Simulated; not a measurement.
## Ru on the 1x1 (110) surface of zinc-blende InP (cut with top plane In + P), one in a 2x1 cell, started at the site 'bridge In-P (span 5.2 Å)'

Host crystal: zinc-blende InP, with a band gap (PBE, scalar-relativistic without spin-orbit coupling).

The numbers are results of PBE (plane waves to 420 eV, PAW), not measurements.

Model: 21-atom slab, 8.9 Å thick at the start under the adsorbate (thin: gaps and levels are the slab's own), 3x4x1 mesh, Fermi-Dirac 0.01 eV, dipole correction, 8 atoms held, the rest relaxed; no symmetry held; spin-polarised, ending with about 1.7 μB a cell, a value that depends on the mesh; orders that need a larger cell were not tried, no spin-orbit, no U, no dispersion correction. The slab shows no gap over 0.04 eV on its mesh. At the end it is bonded to 4 In + 3 P. In PBE it is, or lies within 0.03 eV of, the lowest of the starts that converged.

```
Property                                                                                                                                                                   Result
----------------------------------------------------------------------------------------------------------------  ---------------------------------------------------------------
energy of the end state, in which the adsorbate ended below the top plane of the host, against an atom of hcp Ru                                                          2.02 eV
work function of the top face                                                                                                                                             4.43 eV
change of the step from the bottom to the top vacuum level, against the clean slab                                                                                       -0.13 eV
energy released by relaxation                                                                                                                                             2.72 eV
height of the binding atom over the mean of the host atoms within 0.3 Å of the top one                                                                                   -0.588 Å
largest move of a host atom                                                                                                                                                0.80 Å
note                                                                                                              in the relaxation the adsorbate left its starting site by 1.3 Å
cost                                                                                                                                                      roughly 70 core-minutes
```

A negative adsorption energy means that the adsorbate is more stable on the surface than in its reference.
